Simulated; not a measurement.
Worked example: self-consistent single point of the (111) slab of MgB2 (cut from a parent of space group no. 191; 15 atoms in the cell) in the unnamed code.

Method of the run: PBE, PAW files (plane waves; the unnamed code).

The change in words: vacuum of 6 angstrom (first run: 12 Å). Reference geometry:
```
MgB2
1.0
    5.21998     0.00000     0.00000
    2.60999     3.77805     0.00000
    0.00000     0.00000    18.31940
Mg B
5 10
Direct
  0.43529   0.03658   0.36585
  0.01483   0.87749   0.44251
  0.59437   0.71841   0.51916
  0.17392   0.55933   0.59582
  0.75346   0.40025   0.67248
  0.97886   0.61612   0.32752
  0.31219   0.61612   0.32752
  0.55840   0.45703   0.40418
  0.89173   0.45703   0.40418
  0.13794   0.29795   0.48084
  0.47127   0.29795   0.48084
  0.71748   0.13887   0.55749
  0.05081   0.13887   0.55749
  0.29702   0.97979   0.63415
  0.63035   0.97979   0.63415
```

Reference input (self-consistent single point, DFT, PBE, plane waves, PAW files): kpoints.mp_grid.grid = 5 5 1; hamiltonian.xc = pbe; hamiltonian.pseudopotentials = {kind: paw} (the program's default PAW files); scf.occupations.method = gaussian; scf.occupations.width = 0.1 eV. This run's input differs from it in these lines:

Unnamed-code input:
```diff
@@ -5,19 +5,19 @@
     - [2.609989, 3.778054, 0.000000]
-    - [0.000000, 0.000000, 18.319400]
+    - [0.000000, 0.000000, 12.319387]
   atoms:
-    - { symbol: Mg, position_ang: [2.367685, 0.138182, 6.702207] }
-    - { symbol: Mg, position_ang: [2.367688, 3.315220, 8.106499] }
-    - { symbol: Mg, position_ang: [4.977672, 2.714199, 9.510791] }
-    - { symbol: Mg, position_ang: [2.367685, 2.113183, 10.915102] }
-    - { symbol: Mg, position_ang: [4.977674, 1.512162, 12.319393] }
-    - { symbol: B, position_ang: [6.717668, 2.327720, 6.000007] }
-    - { symbol: B, position_ang: [3.237681, 2.327720, 6.000007] }
-    - { symbol: B, position_ang: [4.107679, 1.726699, 7.404298] }
-    - { symbol: B, position_ang: [5.847670, 1.726699, 7.404298] }
-    - { symbol: B, position_ang: [1.497687, 1.125683, 8.808609] }
-    - { symbol: B, position_ang: [3.237684, 1.125683, 8.808609] }
-    - { symbol: B, position_ang: [4.107676, 0.524662, 10.212901] }
-    - { symbol: B, position_ang: [0.627689, 0.524662, 10.212901] }
-    - { symbol: B, position_ang: [4.107679, 3.701700, 11.617193] }
-    - { symbol: B, position_ang: [5.847670, 3.701700, 11.617193] }
+    - { symbol: Mg, position_ang: [2.367685, 0.138182, 3.702198] }
+    - { symbol: Mg, position_ang: [2.367688, 3.315220, 5.106497] }
+    - { symbol: Mg, position_ang: [4.977672, 2.714199, 6.510784] }
+    - { symbol: Mg, position_ang: [2.367685, 2.113183, 7.915095] }
+    - { symbol: Mg, position_ang: [4.977674, 1.512162, 9.319382] }
+    - { symbol: B, position_ang: [6.717668, 2.327720, 3.000005] }
+    - { symbol: B, position_ang: [3.237681, 2.327720, 3.000005] }
+    - { symbol: B, position_ang: [4.107679, 1.726699, 4.404292] }
+    - { symbol: B, position_ang: [5.847670, 1.726699, 4.404292] }
+    - { symbol: B, position_ang: [1.497687, 1.125683, 5.808603] }
+    - { symbol: B, position_ang: [3.237684, 1.125683, 5.808603] }
+    - { symbol: B, position_ang: [4.107676, 0.524662, 7.212890] }
+    - { symbol: B, position_ang: [0.627689, 0.524662, 7.212890] }
+    - { symbol: B, position_ang: [4.107679, 3.701700, 8.617189] }
+    - { symbol: B, position_ang: [5.847670, 3.701700, 8.617189] }
 kpoints:
```

Output (repeated stretches shortened):

```
SCF iter   1: F=—  HF=-11183.999225 eV  |F-HF|=—  |Δ(HF+E_count)|=         —  Δρ=7.16e-2  dr2=4.05e1  ethr=3.10e-3  ⟨swp⟩=7.3  Hψ=2211  notcnv=0  defer=17
all-band conjugate gradients solve this SCF's bands
preconditioner: auto → LDOS
SCF iter   2: F=—  HF=-11174.149833 eV  |F-HF|=—  |Δ(HF+E_count)|=    9.85e0  Δρ=3.46e-2  dr2=5.71e0  ethr=3.10e-3  ⟨swp⟩=4.0  Hψ=1203  notcnv=0  defer=74
   [... lines left out ...]
SCF iter   8: F=—  HF=-11173.200896 eV  |F-HF|=—  |Δ(HF+E_count)|=   3.41e-5  Δρ=1.19e-4  dr2=8.49e-5  ethr=5.97e-7  ⟨swp⟩=2.0  Hψ=588  notcnv=0  defer=75
SCF iter   9: F=—  HF=-11173.200812 eV  |F-HF|=—  |Δ(HF+E_count)|=   8.43e-5  Δρ=3.65e-5  dr2=4.18e-6  ethr=1.06e-7  ⟨swp⟩=2.0  Hψ=592  notcnv=0  defer=75
SCF iter  10: F=—  HF=-11173.200812 eV  |F-HF|=—  |Δ(HF+E_count)|=   7.19e-7  Δρ=1.35e-5  dr2=9.23e-7  ethr=5.22e-9  ⟨swp⟩=2.0  Hψ=600  notcnv=0  defer=75
SCF iter  11: F=-11173.200812 eV  HF=-11173.200812 eV  |F-HF|=1.64e-9  |Δ(HF+E_count)|=   3.08e-8  Δρ=4.51e-6  dr2=5.74e-8  ethr=1.25e-10  ⟨swp⟩=19.4  Hψ=3354  notcnv=0
SCF 1 converged in 11 iterations: F = -11173.200812 eV  dr2 = 5.74e-8
Free energy (F): -11173.200812 eV
Internal energy: -11173.174131 eV  (E = F + TS)
E sigma→0 (E₀):  -11173.187472 eV
Entropy (-TS):   -0.026681 eV (-1.779 meV/atom)
Fermi energy:    3.823580 eV
--- Forces (eV/Å), atoms counted from 1 ---
  atom   1  Mg     0.00000000     0.06804128    -0.80589958
  atom   2  Mg     0.00000000     0.10777405    -0.25389237
  atom   3  Mg     0.00000000     0.07647449     0.06436327
  atom   4  Mg     0.00000000     0.08402124     0.73007548
  atom   5  Mg     0.00000000    -0.38707068     0.27833707
  atom   6  B      2.41837506    -0.68976692     1.21529556
  atom   7  B     -2.41837506    -0.68976692     1.21529556
  atom   8  B     -0.17215532     0.46936745    -0.89987805
   [... lines left out ...]
  atom  15  B     -1.80316525     0.31807204    -0.61901812
--- Stress (GPa, compression-positive) ---
       -0.299232       0.000000       0.000000
        0.000000       1.593969       1.882902
        0.000000       1.882902      -1.857291
  P = ⅓ Tr σ = -0.1875 GPa (-1.875 kbar)
  The stress holds the Pulay correction. Without it, at fixed plane waves, as pw.x and ABINIT print it: P = -0.2574 GPa
```

The run converged in 11 iterations. Against the reference run the free energy drops by 1.9 meV/atom and the largest force goes from 2.809 to 2.793 eV/Å.

The starting cell comes from a database of computed structures (which also holds hypothetical and non-ambient phases and stackings), without a prior relaxation at this level. The slab is cut from that crystal, and its faces are unrelaxed. Its lattice was rescaled in the plane by a random factor within 2.5 % of one. Spin polarisation is off, though cut faces can carry moments; the slab shows no gap. The two faces of this cut differ, and no dipole correction was used. Forces in this geometry exceed 1 eV/Å.
